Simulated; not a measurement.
A 16-atom cell of (Ga,In)As started in the zinc blende structure, site fractions Ga 0.250, In 0.750, short-range order -0.11 in the first shell of the mixed sites (0 is random, a negative value favours unlike neighbours), space group Amm2 at the end, an ordered arrangement that its symmetry holds. The mixed sublattice has 8 sites.

The mixing enthalpy is taken against the end members in the zinc blende type, relaxed in the same cell and mesh.

These are PBE (plane waves to 420 eV, PAW) values and carry that method's errors. Scalar-relativistic, without spin–orbit coupling; PBE gaps are too small against experiment. Its k-point mesh 4×4×4, Fermi–Dirac width 0.01 eV.

```json
[
 {"cell": "GaAs", "energy at zero smearing (eV)": "-69118.845"},
 {"cell": "InAs", "energy at zero smearing (eV)": "-83635.726"},
 {"cell": "GaIn3As4", "energy at zero smearing (eV)": "-80006.213"}
]
```

**Question.** Work out the mixing enthalpy per mixed site and the interaction parameter Ω of a regular solution.

**Answer.** With x = 6/8 of the second end member, ΔH = [-80006.213 − 2/8 × (-69118.845) − 6/8 × (-83635.726)] / 8 = 37 meV against the separate end members. Ω = ΔH / x(1 − x) = 195 meV.
